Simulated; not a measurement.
# ZnGeP2: response to strain

Take ZnGeP$_{2}$ in the chalcopyrite structure (space group I-42d, No. 122; a = 5.500 Å, c = 10.844 Å) as the base. Axes: x, y, z lie along a, b, c of the conventional cell.

Strains are applied to the cell and any free atomic positions relax; under biaxial strain the out-of-plane vector relaxes too.

Computed with PBE, no spin-orbit coupling.

Notes on the quantities. band gap: an upper bound: an edge found on the path is not a true extremum; the base alone; energy relative to the base: free energy F; pressure: mean of the normal stresses, compression positive.

```csv
variant,volume per atom,band gap,energy relative to the base,pressure
base,20.50 Å³,1.14 eV,0 meV/atom,0.00 GPa
"biaxial strain +1.50 %, plane normal [001], relaxed out of plane",20.84 Å³,1.01 eV,+3.5 meV/atom,-1.18 GPa
"biaxial strain +3.58 %, plane normal [001], relaxed out of plane",…,0.79 eV,…,…
uniaxial strain ε_xx = +4.35 %,21.39 Å³,0.83 eV,+14 meV/atom,-2.87 GPa
```

Q: Complete the table.

A: 
- biaxial strain +3.58 %, plane normal [001], relaxed out of plane, volume per atom: 21.29 Å³
- biaxial strain +3.58 %, plane normal [001], relaxed out of plane, energy relative to the base: +19 meV/atom
- biaxial strain +3.58 %, plane normal [001], relaxed out of plane, pressure: -2.60 GPa

Stability against distortions was not tested.
